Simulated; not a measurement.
Band offset of AlN/GaN (10-10) on GaN by the potential line-up, from a (10-10) superlattice of 3 layers of AlN and 7 of GaN (both in the wurtzite type), in-plane lattice that of GaN; the cell holds Al6N20Ga14. Offsets are the edge of GaN less that of AlN.

Methods: PBE (plane waves to 420 eV, PAW); HSE06 (plane waves to 420 eV, PAW). Geometries and values that name no level are of the first. No spin–orbit coupling; PBE gaps are too small against experiment. Its k-point mesh 7×5×1, Fermi–Dirac width 0.01 eV. HSE06 ran on meshes of its own (6×4×4); its edges and gaps are taken over the mesh and over extra points off it, mostly where PBE has its edges.

```json
[
 {"quantity (eV)": "valence edge over the bulk's mean potential (HSE06)", "AlN": "2.400", "GaN": "3.312"},
 {"quantity (eV)": "conduction edge over the same (HSE06)", "AlN": "7.171", "GaN": "6.249"}
]
```

In the superlattice the mean electrostatic potential energy in GaN lies -0.266 eV against that in AlN (PBE).

Task: Work out the offsets and the type of alignment.

Result: Valence: 3.312 − (2.400) + (-0.266) = +0.65 eV. Conduction: 6.249 − (7.171) + (-0.266) = -1.19 eV. The junction is type I (straddling).
